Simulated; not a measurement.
**Generalised stacking-fault line: Ge (diamond structure), {100} plane, cut in the gap of 1.44 Å, slip along 1/2<110>**

All values below come from PBE (plane waves to 420 eV, PAW).

One fault in a tilted periodic cell of 12 layers (17.282 Å high, held); atoms relax along the normal alone, which with the held height raises the peaks somewhat. Slip vector 4.073 Å long. k-points: Γ-centred 7×7×2 mesh; occupations: Fermi-Dirac, 0.050 eV; spin polarisation not allowed. Spin-orbit coupling is left out.

```
fraction of slip | γ (mJ/m²)
    0.000 |  0
    0.083 | ## 80
    0.167 | ###### 315
    0.250 | ############# 677
    0.333 | ###################### 1118
    0.417 | ############################ 1431
    0.500 | ############################## 1553
    0.583 | ############################ 1434
    0.667 | ###################### 1125
    0.750 | ############# 684
    0.833 | ###### 316
    0.917 | ## 80
```

```yaml
highest_fault_energy_on_the_line: 1550 mJ/m² at 0.50 of the slip
inner minima (faults that can rest on this line): none on the points computed
steepest rise (ideal shear stress of rigid slip, from neighbouring points): 13 GPa
pressure_of_the_held_cell_at_the_peak: -0.59 GPa
```
